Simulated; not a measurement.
The reference is SnSe2 in the CdI2 type structure (space group P-3m1, No. 164; layered, stacked along the Cartesian z axis).

```
SnSe2
1.0
    3.84028     0.00000     0.00000
   -1.92014     3.32578     0.00000
    0.00000     0.00000     6.00569
Sn Se
1 2
Cartesian
  0.00000   0.00000   0.00000
  0.00000   2.21719   1.59350
  1.92014   1.10859   4.41219
```

Cartesian axes are those of the cell as printed.

Computed with PBE-D3(BJ) (plane waves to 420 eV, PAW, no spin-orbit coupling). Band edges are the extremes found on a Γ-centred 10×10×6 k-mesh and along the symmetry lines, so their positions are known only to about one mesh step.

Base values:

| Quantity | Result |
|---|---|
| Band gap | 0.36 eV |
| Gap character | indirect, K–Γ (79 % along) → k = (0, 0.400, 1/3) in the run's primitive reciprocal basis |

Modification: uniaxial stress, 1 GPa tension along z, with the cell and atoms free to relax against it.

Task: Predict the new band gap.

Result: The band gap grows by 0.24 eV, from 0.36 eV to 0.60 eV.

Task: What happens to the energy relative to the base?

Result: The energy goes up by 4.2 meV/atom.

Task: What happens to the gap character?

Result: The gap stays indirect. The band edges are now found at k = (0, 0.100, -0.167) → k = (0, -1/2, 1/3) in the run's primitive reciprocal basis, but each has moved by no more than about one mesh step along any axis, so a real shift is not resolved.

Load acts through the strain it causes; cell and atoms are relaxed under it. Beyond what the load breaks, stability against distortions was not tested.

The program is a code for electronic structure.
